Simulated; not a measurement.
## What biaxial strain +1.67 %, plane normal [111], relaxed out of plane does to GaAs

Take GaAs in the zinc blende structure (space group F-43m, No. 216; a = 5.746 Å) as the base. Axes: x, y, z lie along the cube axes.

Now apply this change: tensile biaxial strain of 1.67 % in the plane normal to [111], as in epitaxy on a mismatched substrate; the out-of-plane cell vector and the atoms relax.

All numbers come from PBE/PAW, without spin-orbit coupling. k-mesh 10×10×10 (Γ-centred); smearing 0.05 eV (Fermi–Dirac).

- Volume per atom = 24.34 Å³ (base 23.71 Å³)
- Space group = R3m (No. 160) (base F-43m (No. 216))
- Shortest interatomic distance = 2.490 Å (base 2.488 Å)
- Energy relative to the base (free energy F) = +5.6 meV/atom
- Pressure (mean of the normal stresses, compression positive) = -1.47 GPa (base 0.00 GPa)
- Band gap = 0.05 eV (base 0.16 eV)
- Gap character = indirect, Γ–S₀ (7 % along) → Γ (base direct at Γ)
- Smallest direct gap = 0.17 eV (base 0.16 eV)
- Valley order (the lowest conduction-band minima on the path, energy above the VBM, named in the base's zone) = Γ 0.05 eV; L along [111] 0.54 eV; L along [1-1-1] 0.80 eV; a point along [001], about 0.9 Å⁻¹ from Γ 1.43 eV (base Γ 0.16 eV; L along ⟨111⟩ 0.87 eV; a point along ⟨100⟩, about 0.9 Å⁻¹ from Γ 1.49 eV)
- Out-of-plane strain = -0.67 %
- Ratio −ε⊥/ε∥ = 0.40
- Mean in-plane stress (compression positive) = -2.2 GPa

Stability against distortions was not tested. A zero or small gap of GaAs can be the functional's error rather than a property of the material. Labels are those of the standard path for the cell's own space group.
